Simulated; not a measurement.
GaAs under load (space group F-43m), the program with r2SCAN with spin-orbit coupling, rigid bands. Condition of this run: hydrostatic pressure of 1.2 GPa (compression positive) (the target of the relaxation). Band gap 1.02 eV, N_c = 3.89e17 cm⁻³ and N_v = 1.16e19 cm⁻³ at 300 K, conductivity masses of 0.0655 mₑ (electrons) and 0.390 mₑ (holes). Take k_BT = 0.02585 eV.

Problem. What thermal injection velocity √(2k_BT/πm) limits a ballistic channel?

Solution. 2.10e7 cm/s for electrons and 8.62e6 cm/s for holes, a ratio of √(m_h/m_e) = 2.44, for dilute carriers.

Problem. Find the intrinsic carrier density and the intrinsic Fermi level.

Solution. n_i = √(N_c N_v) exp(−E_g/2k_BT) = 2.12e18 × exp(−19.73) = 5.7e9 cm⁻³. The level lies (k_BT/2) ln(N_v/N_c) = 44 meV from mid-gap (positive towards the conduction band). Each 0.1 eV added to the gap lowers n_i by a factor of 6.9.

Rigid bands with the computed gap; masses take one relaxation time for all states. Geometry: cell and atoms relaxed with PBEsol.
